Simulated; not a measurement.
# InSb, response to strain

The reference is InSb in the zinc blende structure (space group F-43m, No. 216; a = 6.635 Å).

Strains are applied to the cell and any free atomic positions relax.

Method: PBE, PAW, 420 eV (scalar-relativistic without spin-orbit coupling).

Candidates:
(a) isotropic strain +0.50 %
(b) isotropic strain +1.00 %
(c) isotropic strain +2.50 %

Notes on the quantities. energy relative to the base: free energy F.

Order them by energy relative to the base, highest first.

(c) isotropic strain +2.50 % (+21 meV/atom), (b) isotropic strain +1.00 % (+3.6 meV/atom), (a) isotropic strain +0.50 % (+0.9 meV/atom)

Whether these cells are dynamically stable was not tested. All final runs are without spin polarisation.
